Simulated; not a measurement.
## Step by step: formation energy of ZrCu (CsCl type, Pm-3m) from the elements

Subject: the formation energy of ZrCu (CsCl type, Pm-3m) from the elements. Reaction: Zr (hcp) + Cu (fcc) → ZrCu (CsCl type). Negative: the products are lower in energy. The value is per atom of the solid.

ZrCu (CsCl type, Pm-3m), 2 atoms in the cell; this is a structure built by hand that this text hasn't matched to a measured one; spin state with PBE: run without spin. Conventional cell: a = b = c = 3.2729 Å, α = β = γ = 90.00°.

Method: PAW, neutral cells at 0 K with nuclei at rest, on structures from PBE. The program runs with its PAW set soft_1. Other levels take these structures. The lattices are those relaxed with PBE, so at other levels the solids can be strained, which adds to the spread. A dispersion term (D3(BJ), or D4 for r2SCAN) was computed beside these levels and is taken off wherever the name lacks it.

Total energies of the cells in eV, at zero smearing width. They compare only within one column; the weights balance every element.

```tsv
cell	atoms	weight	r2SCAN	LDA
ZrCu (CsCl type)	2	+2	-10826.50061	-10633.36650
Zr (hcp)	2	−1	-8390.10041	-8154.89940
Cu (fcc)	1	−2	-6631.24374	-6555.67161
```

r2SCAN: 2 × (-10826.50061) − (-8390.10041) − 2 × (-6631.24374) = -0.413 eV; dividing by 4 atoms gives -0.10 eV/atom.

LDA: 2 × (-10633.36650) − (-8154.89940) − 2 × (-6555.67161) = -0.490 eV; dividing by 4 atoms gives -0.12 eV/atom.

What follows from the r2SCAN value: A formula unit of ZrCu has 2 atoms, so it forms with -0.1033 × 2 = -0.207 eV, or -20.0 kJ/mol at 96.485 kJ/mol per eV.
